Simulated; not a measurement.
```yaml
crystal:
  lattice:
    - [4.39963, 0.00000, 0.00000]
    - [0.00000, 4.39963, 0.00000]
    - [0.00000, 0.00000, 61.70189]
  atoms:
    - { symbol: Ga, position: [0.00000, 0.00000, 0.99802] }
    - { symbol: Sb, position: [0.50000, 0.00000, 0.02313] }
    - { symbol: Ga, position: [0.50000, 0.50000, 0.04814] }
    - { symbol: Sb, position: [0.00000, 0.50000, 0.07329] }
    - { symbol: Ga, position: [0.00000, 0.00000, 0.09838] }
    - { symbol: Sb, position: [0.50000, 0.00000, 0.12352] }
    - { symbol: Ga, position: [0.50000, 0.50000, 0.14864] }
    - { symbol: Sb, position: [0.00000, 0.50000, 0.17377] }
    - { symbol: Ga, position: [0.00000, 0.00000, 0.19889] }
    - { symbol: Sb, position: [0.50000, 0.00000, 0.22401] }
    - { symbol: Ga, position: [0.50000, 0.50000, 0.24915] }
    - { symbol: Sb, position: [0.00000, 0.50000, 0.27426] }
    - { symbol: Ga, position: [0.00000, 0.00000, 0.29943] }
    - { symbol: Sb, position: [0.50000, 0.00000, 0.32450] }
    - { symbol: Ga, position: [0.50000, 0.50000, 0.34973] }
    - { symbol: Sb, position: [0.00000, 0.50000, 0.37458] }
    - { symbol: In, position: [0.00000, 0.00000, 0.40341] }
    - { symbol: As, position: [0.50000, 0.00000, 0.42825] }
    - { symbol: In, position: [0.50000, 0.50000, 0.45331] }
    - { symbol: As, position: [0.00000, 0.50000, 0.47812] }
    - { symbol: In, position: [0.00000, 0.00000, 0.50310] }
    - { symbol: As, position: [0.50000, 0.00000, 0.52794] }
    - { symbol: In, position: [0.50000, 0.50000, 0.55289] }
    - { symbol: As, position: [0.00000, 0.50000, 0.57774] }
    - { symbol: In, position: [0.00000, 0.00000, 0.60268] }
    - { symbol: As, position: [0.50000, 0.00000, 0.62754] }
    - { symbol: In, position: [0.50000, 0.50000, 0.65247] }
    - { symbol: As, position: [0.00000, 0.50000, 0.67735] }
    - { symbol: In, position: [0.00000, 0.00000, 0.70227] }
    - { symbol: As, position: [0.50000, 0.00000, 0.72715] }
    - { symbol: In, position: [0.50000, 0.50000, 0.75206] }
    - { symbol: As, position: [0.00000, 0.50000, 0.77696] }
    - { symbol: In, position: [0.00000, 0.00000, 0.80186] }
    - { symbol: As, position: [0.50000, 0.00000, 0.82677] }
    - { symbol: In, position: [0.50000, 0.50000, 0.85167] }
    - { symbol: As, position: [0.00000, 0.50000, 0.87659] }
    - { symbol: In, position: [0.00000, 0.00000, 0.90147] }
    - { symbol: As, position: [0.50000, 0.00000, 0.92640] }
    - { symbol: In, position: [0.50000, 0.50000, 0.95125] }
    - { symbol: As, position: [0.00000, 0.50000, 0.97641] }
```

Calculation: PBE (plane waves to 420 eV, PAW). Scalar-relativistic, without spin–orbit coupling; with elements this heavy it can move edges by tenths of an eV. Its k-point mesh 7×7×1, Fermi–Dirac width 0.01 eV.

Problem. This cell holds two materials in layers. Name them, and give its gap.

Solution. A (001) superlattice of 8 double layers of GaSb and 12 of InAs (both in the zinc blende type), in-plane lattice that of GaSb; the cell holds Ga8Sb8In12As12; its two interfaces are unlike, and offsets are their mean.
The strain of bulk InAs held on this lattice, in plane and along the normal comes out as +0.57 %, then -0.71 % and the PBE gap of the superlattice over the mesh and listed points off it is under 0.05 eV. The slope of the mean potential energy in GaSb is -0.3 MV/cm × e and the slope of the mean potential energy in InAs is +0.3 MV/cm × e.
